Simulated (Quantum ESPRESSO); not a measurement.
Quantum ESPRESSO run on SiRu (P2_13, 8 atoms in the cell): self-consistent single point.

Method of the run: PBE, GBRV 1.5 ultrasoft (PBE) pseudopotentials (plane waves; Quantum ESPRESSO 7.5).

```
SiRu
1.0
    4.70860     0.00000     0.00000
    0.00000     4.70860     0.00000
    0.00000     0.00000     4.70860
Si Ru
4 4
Direct
  0.16242   0.33758   0.66242
  0.33758   0.66242   0.16242
  0.66242   0.16242   0.33758
  0.83758   0.83758   0.83758
  0.87059   0.62941   0.37059
  0.62941   0.37059   0.87059
  0.37059   0.87059   0.62941
  0.12941   0.12941   0.12941
```

Reference input (self-consistent single point, DFT, PBE, plane waves, GBRV 1.5 ultrasoft (PBE) pseudopotentials): ecutwfc = 40 Ry; ecutrho = 320 Ry; occupations = smearing; smearing = gaussian; degauss = 0.00147 Ry; potentials = {Si: si_pbe_v1.uspp.F.UPF, Ru: ru_pbe_v1.2.uspp.F.UPF}; K_POINTS = automatic 7 7 7 0 0 0; conv_thr = 1e-09 Ry; mixing_beta = 0.7. This run's input differs from it in these lines:

```diff
@@ -37,3 +37,3 @@
 K_POINTS {automatic}
-7 7 7  0 0 0
+11 11 11  0 0 0
```

Output (repeated stretches shortened):

```
     Self-consistent Calculation

     iteration #  1     ecut=    40.00 Ry     beta= 0.70

---- Real-time Memory Report at c_bands before calling an iterative solver
           264 MiB given to the printing process from OS
           221 MiB allocation reported by mallinfo(arena+hblkhd)
------------------

     negative rho (up, down):  3.030E-01 0.000E+00

     total energy              =    -811.77536820 Ry
     estimated scf accuracy    <       7.32858786 Ry

     iteration #  2     ecut=    40.00 Ry     beta= 0.70

---- Real-time Memory Report at c_bands before calling an iterative solver
   [... lines left out ...]
           456 MiB given to the printing process from OS
           247 MiB allocation reported by mallinfo(arena+hblkhd)
------------------

     negative rho (up, down):  3.023E-01 0.000E+00

     total energy              =    -815.79193637 Ry
     estimated scf accuracy    <       0.00000001 Ry

     iteration # 10     ecut=    40.00 Ry     beta= 0.70

---- Real-time Memory Report at c_bands before calling an iterative solver
           456 MiB given to the printing process from OS
           248 MiB allocation reported by mallinfo(arena+hblkhd)
------------------

     negative rho (up, down):  3.023E-01 0.000E+00
     End of self-consistent calculation

     the Fermi energy is    18.3234 ev

!    total energy              =    -815.79193637 Ry
     estimated scf accuracy    <          2.2E-10 Ry
     smearing contrib. (-TS)   =      -0.00000000 Ry
     internal energy E=F+TS    =    -815.79193637 Ry

     convergence has been achieved in  10 iterations

     negative rho (up, down):  3.023E-01 0.000E+00

     Forces acting on atoms (cartesian axes, Ry/au):

     atom    1 type  1   force =    -0.00129064    0.00129064   -0.00129064
     atom    2 type  1   force =     0.00129064   -0.00129064   -0.00129064
     atom    3 type  1   force =    -0.00129064   -0.00129064    0.00129064
     atom    4 type  1   force =     0.00129064    0.00129064    0.00129064
     atom    5 type  2   force =    -0.00209356    0.00209356   -0.00209356
   [... lines left out ...]
     Total force =     0.008520     Total SCF correction =     0.000027
   [... lines left out ...]

     negative rho (up, down):  3.023E-01 0.000E+00
          total   stress  (Ry/bohr**3)                   (kbar)     P=       39.99
   0.00027181   0.00000000   0.00000000           39.99        0.00        0.00
   0.00000000   0.00027181   0.00000000            0.00       39.99        0.00
   0.00000000   0.00000000   0.00027181            0.00        0.00       39.99

   JOB DONE.
```

The run converged in 10 iterations. Against the reference run the free energy hardly moves (within 1 meV/atom), the pressure stays at 4.00 GPa, the largest force stays at 0.093 eV/Å and the gap on the mesh goes from 0.274 to 0.244 eV. The full log also holds: “c_bands:  1 eigenvalues not converged”.

The starting cell comes from a database of computed structures (which also holds hypothetical and non-ambient phases and stackings), without a prior relaxation at this level. Spin polarisation is off. With a pressure of about 4 GPa the cell is away from its equilibrium volume at this level.

Cost on one core of a shared machine: roughly 5 min.
